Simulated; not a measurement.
Start from Mg$_{3}$SnO in the anti-perovskite structure (space group Pm-3m, No. 221; a = 4.3469 Å; a hypothetical phase, not in the database extracts checked).

Modification: every lattice vector is stretched by 0.71 %; the atoms relax in the strained cell.

Levels (PAW): PBEsol (420 eV, spin-orbit coupling left out); r2SCAN (500 eV, no spin-orbit coupling).

The geometry is relaxed with PBEsol.

PBEsol pressure: -1.5 GPa

Task: What does r2SCAN give at this geometry for the pressure?

Result: The pressure falls by 0.2 GPa (-1.5 GPa → -1.7 GPa).

Single points use the geometry relaxed with PBEsol. Their cutoffs differ, which may shift the pressure by as much as the small difference found here, so it can't be put down to the functional alone. No phonon test of stability was made. The final runs are not spin-polarised.
